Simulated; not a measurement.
GaAs under load (space group Imm2): band-edge transport data

Here is the system:

```xyz
2
Lattice="0.1432 2.9723 2.6936 2.9723 0.1432 2.6936 3.1155 3.1155 0.0000" Properties=species:S:1:pos:R:3 pbc="T T T"
Ga     0.0000     0.0000     0.0355
As     1.5577     1.5577     1.3113
```

Calculation: r2SCAN with spin-orbit coupling, rigid bands (plane waves, PAW). Condition of this run: uniaxial stress along [110] of -8.4 GPa (compression positive) (the target of the relaxation). Cell: cell and atoms relaxed with PBEsol, then loaded as said.

The band gap is 0.31 eV and the electron conductivity mass (300 K, dilute) is 0.136 (x), 0.136 (y), 0.193 (z) mₑ, from the diagonal of the conductivity tensor (x and y are cubic axes; the principal axes in their plane are [110] and [1-10], along which the masses differ). The effective density of states N_c (300 K) is 6.3e18 cm⁻³, the density-of-states mass, electrons is 0.40 mₑ and the Seebeck coefficient, n-type 1e19 cm⁻³, 300 K is -186 μV/K. The best n-type power factor at 300 K for τ = 10 fs (best of x, y and z; densities from 1e16 to 1e21 cm⁻³ tried, whether or not they can be reached) is 8.2 μW/(cm·K²) at 3e20 cm⁻³.

Rigid bands; masses and Seebeck coefficients take one relaxation time τ for all states and one kind of carrier; polarons and phonon drag are left out. Geometry: cell and atoms relaxed with PBEsol.
